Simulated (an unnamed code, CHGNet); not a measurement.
## How the lattice parameter c of Ta₂N (P-31m, No. 162; structure not from a measured cell) moves with the method

No measured value is used here.

**Question.** Put these levels in order of the lattice parameter c that they give for Ta₂N (P-31m, No. 162; structure not from a measured cell), smallest first: CHGNet-r²SCAN (CHGNet), PBE (unnamed code), PBEsol (unnamed code).

**Answer.** PBEsol (4.912 Å), PBE (4.956 Å), CHGNet-r²SCAN (5.010 Å)

Density-functional levels without +SOC have no spin–orbit coupling. PBEsol, CHGNet-r²SCAN, PBE: the relaxation could not lower the start's symmetry, so the cell can be a saddle point above a distorted one. The unnamed code's density-functional and Hartree–Fock values are scalar-relativistic unless marked +SOC, with PAW data made under PBE.

Machine-learned potentials (CHGNet-r²SCAN) are trained on DFT data, which may include these solids.
